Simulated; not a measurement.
Base system: GaN in the wurtzite structure (space group P6_3mc, No. 186; a = 3.1826 Å, c = 5.1855 Å).

Level of theory: plane-wave PAW DFT at the PBEsol level (unnamed code 420 eV), scalar-relativistic without spin-orbit coupling.

Base values:

| Item | Result |
|---|---|
| Gap between the host's bands | 1.88 eV |

Perturbation: hole doping at 1.0×10^22 cm⁻³ (0.455 per cell), with a uniform compensating background at fixed cell and a 300 K Fermi–Dirac width.

Problem. How does this affect the gap between the host's bands?

Solution. The gap between the host's bands grows by 0.228 eV to 2.10 eV.

Problem. How does this affect the Fermi level from band edge?

Solution. The Fermi level relative to the doped band's edge (positive inside the band; to 0.05 eV) amounts to +0.55 eV.

Carriers are added with a uniform compensating background; total energy and stress of such cells depend on the potential's zero and are not compared; many-body gap narrowing is missing at this level. Stability against distortions was not tested.
